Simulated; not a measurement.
A structure of (CaTiO3)2/(KNbO3)8 cubic perovskite (001) superlattice on CaTiO3 (CaTiO3 and KNbO3 held in this type, which need not be the stable form; untilted, as the cell's symmetry holds it, where a distortion can lie lower) off equilibrium:

```yaml
crystal:
  lattice:
    - [3.88221, 0.00000, 0.00000]
    - [0.00000, 3.88221, 0.00000]
    - [0.00000, 0.00000, 43.89426]
  atoms:
    - { symbol: Ca, position: [0.00000, 0.00000, 0.00440] }
    - { symbol: O, position: [0.50000, 0.50000, 0.00558] }
    - { symbol: Ti, position: [0.50000, 0.50000, 0.04739] }
    - { symbol: O, position: [0.50000, 0.00000, 0.05020] }
    - { symbol: O, position: [0.00000, 0.50000, 0.05020] }
    - { symbol: Ca, position: [0.00000, 0.00000, 0.09195] }
    - { symbol: O, position: [0.50000, 0.50000, 0.09254] }
    - { symbol: Ti, position: [0.50000, 0.50000, 0.13393] }
    - { symbol: O, position: [0.50000, 0.00000, 0.13639] }
    - { symbol: O, position: [0.00000, 0.50000, 0.13639] }
    - { symbol: K, position: [0.00000, 0.00000, 0.17902] }
    - { symbol: O, position: [0.50000, 0.50000, 0.18766] }
    - { symbol: Nb, position: [0.50000, 0.50000, 0.22870] }
    - { symbol: O, position: [0.50000, 0.00000, 0.23691] }
    - { symbol: O, position: [0.00000, 0.50000, 0.23691] }
    - { symbol: K, position: [0.00000, 0.00000, 0.28239] }
    - { symbol: O, position: [0.50000, 0.50000, 0.29129] }
    - { symbol: Nb, position: [0.50000, 0.50000, 0.33255] }
    - { symbol: O, position: [0.50000, 0.00000, 0.34050] }
    - { symbol: O, position: [0.00000, 0.50000, 0.34050] }
    - { symbol: K, position: [0.00000, 0.00000, 0.38561] }
    - { symbol: O, position: [0.50000, 0.50000, 0.39474] }
    - { symbol: Nb, position: [0.50000, 0.50000, 0.43604] }
    - { symbol: O, position: [0.50000, 0.00000, 0.44401] }
    - { symbol: O, position: [0.00000, 0.50000, 0.44401] }
    - { symbol: K, position: [0.00000, 0.00000, 0.48885] }
    - { symbol: O, position: [0.50000, 0.50000, 0.49808] }
    - { symbol: Nb, position: [0.50000, 0.50000, 0.53937] }
    - { symbol: O, position: [0.50000, 0.00000, 0.54732] }
    - { symbol: O, position: [0.00000, 0.50000, 0.54732] }
    - { symbol: K, position: [0.00000, 0.00000, 0.59208] }
    - { symbol: O, position: [0.50000, 0.50000, 0.60131] }
    - { symbol: Nb, position: [0.50000, 0.50000, 0.64257] }
    - { symbol: O, position: [0.50000, 0.00000, 0.65054] }
    - { symbol: O, position: [0.00000, 0.50000, 0.65054] }
    - { symbol: K, position: [0.00000, 0.00000, 0.69523] }
    - { symbol: O, position: [0.50000, 0.50000, 0.70451] }
    - { symbol: Nb, position: [0.50000, 0.50000, 0.74574] }
    - { symbol: O, position: [0.50000, 0.00000, 0.75376] }
    - { symbol: O, position: [0.00000, 0.50000, 0.75376] }
    - { symbol: K, position: [0.00000, 0.00000, 0.79855] }
    - { symbol: O, position: [0.50000, 0.50000, 0.80796] }
    - { symbol: Nb, position: [0.50000, 0.50000, 0.84922] }
    - { symbol: O, position: [0.50000, 0.00000, 0.85753] }
    - { symbol: O, position: [0.00000, 0.50000, 0.85753] }
    - { symbol: K, position: [0.00000, 0.00000, 0.90249] }
    - { symbol: O, position: [0.50000, 0.50000, 0.91355] }
    - { symbol: Nb, position: [0.50000, 0.50000, 0.95514] }
    - { symbol: O, position: [0.50000, 0.00000, 0.96345] }
    - { symbol: O, position: [0.00000, 0.50000, 0.96345] }
```

Calculation: PBE (plane waves to 420 eV, PAW). Scalar-relativistic, without spin–orbit coupling; the runs are not spin-polarised. Its k-point mesh 10×10×1, Fermi–Dirac width 0.05 eV.

What forces act on the atoms (eV/Å, in the order given), and what is the pressure?


```json
[
 {"atom": "Ca1", "Fx": "0.000", "Fy": "0.000", "Fz": "0.395"},
 {"atom": "O2", "Fx": "0.000", "Fy": "0.000", "Fz": "-0.813"},
 {"atom": "Ti3", "Fx": "0.000", "Fy": "0.000", "Fz": "0.390"},
 {"atom": "O4", "Fx": "0.000", "Fy": "0.000", "Fz": "-0.228"},
 {"atom": "O5", "Fx": "0.000", "Fy": "0.000", "Fz": "-0.228"},
 {"atom": "Ca6", "Fx": "0.000", "Fy": "0.000", "Fz": "0.148"},
 {"atom": "O7", "Fx": "0.000", "Fy": "0.000", "Fz": "0.314"},
 {"atom": "Ti8", "Fx": "0.000", "Fy": "0.000", "Fz": "0.150"},
 {"atom": "O9", "Fx": "0.000", "Fy": "0.000", "Fz": "-0.197"},
 {"atom": "O10", "Fx": "0.000", "Fy": "0.000", "Fz": "-0.197"},
 {"atom": "K11", "Fx": "0.000", "Fy": "0.000", "Fz": "0.124"},
 {"atom": "O12", "Fx": "0.000", "Fy": "0.000", "Fz": "0.023"},
 {"atom": "Nb13", "Fx": "0.000", "Fy": "0.000", "Fz": "0.188"},
 {"atom": "O14", "Fx": "0.000", "Fy": "0.000", "Fz": "0.013"},
 {"atom": "O15", "Fx": "0.000", "Fy": "0.000", "Fz": "0.013"},
 {"atom": "K16", "Fx": "0.000", "Fy": "0.000", "Fz": "-0.098"},
 {"atom": "O17", "Fx": "0.000", "Fy": "0.000", "Fz": "0.271"},
 {"atom": "Nb18", "Fx": "0.000", "Fy": "0.000", "Fz": "-0.323"},
 {"atom": "O19", "Fx": "0.000", "Fy": "0.000", "Fz": "0.055"},
 {"atom": "O20", "Fx": "0.000", "Fy": "0.000", "Fz": "0.055"},
 {"atom": "K21", "Fx": "0.000", "Fy": "0.000", "Fz": "-0.044"},
 {"atom": "O22", "Fx": "0.000", "Fy": "0.000", "Fz": "0.309"},
 {"atom": "Nb23", "Fx": "0.000", "Fy": "0.000", "Fz": "-0.368"},
 {"atom": "O24", "Fx": "0.000", "Fy": "0.000", "Fz": "0.040"},
 {"atom": "O25", "Fx": "0.000", "Fy": "0.000", "Fz": "0.040"},
 {"atom": "K26", "Fx": "0.000", "Fy": "0.000", "Fz": "-0.012"},
 {"atom": "O27", "Fx": "0.000", "Fy": "0.000", "Fz": "0.283"},
 {"atom": "Nb28", "Fx": "0.000", "Fy": "0.000", "Fz": "-0.355"},
 {"atom": "O29", "Fx": "0.000", "Fy": "0.000", "Fz": "0.037"},
 {"atom": "O30", "Fx": "0.000", "Fy": "0.000", "Fz": "0.037"},
 {"atom": "K31", "Fx": "0.000", "Fy": "0.000", "Fz": "-0.004"},
 {"atom": "O32", "Fx": "0.000", "Fy": "0.000", "Fz": "0.250"},
 {"atom": "Nb33", "Fx": "0.000", "Fy": "0.000", "Fz": "-0.319"},
 {"atom": "O34", "Fx": "0.000", "Fy": "0.000", "Fz": "0.033"},
 {"atom": "O35", "Fx": "0.000", "Fy": "0.000", "Fz": "0.033"},
 {"atom": "K36", "Fx": "0.000", "Fy": "0.000", "Fz": "0.010"},
 {"atom": "O37", "Fx": "0.000", "Fy": "0.000", "Fz": "0.185"},
 {"atom": "Nb38", "Fx": "0.000", "Fy": "0.000", "Fz": "-0.222"},
 {"atom": "O39", "Fx": "0.000", "Fy": "0.000", "Fz": "0.020"},
 {"atom": "O40", "Fx": "0.000", "Fy": "0.000", "Fz": "0.020"},
 {"atom": "K41", "Fx": "0.000", "Fy": "0.000", "Fz": "0.015"},
 {"atom": "O42", "Fx": "0.000", "Fy": "0.000", "Fz": "0.211"},
 {"atom": "Nb43", "Fx": "0.000", "Fy": "0.000", "Fz": "-0.057"},
 {"atom": "O44", "Fx": "0.000", "Fy": "0.000", "Fz": "-0.042"},
 {"atom": "O45", "Fx": "0.000", "Fy": "0.000", "Fz": "-0.042"},
 {"atom": "K46", "Fx": "0.000", "Fy": "0.000", "Fz": "0.012"},
 {"atom": "O47", "Fx": "0.000", "Fy": "0.000", "Fz": "-0.160"},
 {"atom": "Nb48", "Fx": "0.000", "Fy": "0.000", "Fz": "0.497"},
 {"atom": "O49", "Fx": "0.000", "Fy": "0.000", "Fz": "-0.231"},
 {"atom": "O50", "Fx": "0.000", "Fy": "0.000", "Fz": "-0.231"}
]
```

Pressure: 4.19 GPa.
